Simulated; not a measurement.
A structure of wurtzite GaN, (10-10) cell, strained to ZnO +2.0% (held in plane at the lattice of ZnO strained by +2 %) off equilibrium:

```
CELL_PARAMETERS angstrom
      3.34508     0.00000     0.00000
      0.00000     5.39968     0.00000
      0.00000     0.00000     5.41189
ATOMIC_POSITIONS crystal
  Ga 0.00000 0.00000 0.00000
  N  0.00000 0.37600 0.00000
  Ga 0.50000 0.50000 0.16667
  N  0.50000 0.87600 0.16667
  Ga 0.50000 0.00000 0.50000
  N  0.50000 0.37600 0.50000
  Ga 0.00000 0.50000 0.66667
  N  0.00000 0.87600 0.66667
```

The numbers are results of PBE (plane waves to 420 eV, PAW), not measurements. No spin–orbit coupling. Its k-point mesh 9×6×6, Fermi–Dirac width 0.01 eV.

Problem. What forces act on the atoms (eV/Å, in the order given), and what is the pressure?

Solution. 
```
atom     Fx      Fy      Fz
----  -----  ------  ------
Ga1   0.000   0.154   0.465
N2    0.000  -0.154   0.557
Ga3   0.000   0.154  -0.465
N4    0.000  -0.154  -0.557
Ga5   0.000   0.154   0.465
N6    0.000  -0.154   0.557
Ga7   0.000   0.154  -0.465
N8    0.000  -0.154  -0.557
```

Pressure: -5.44 GPa.
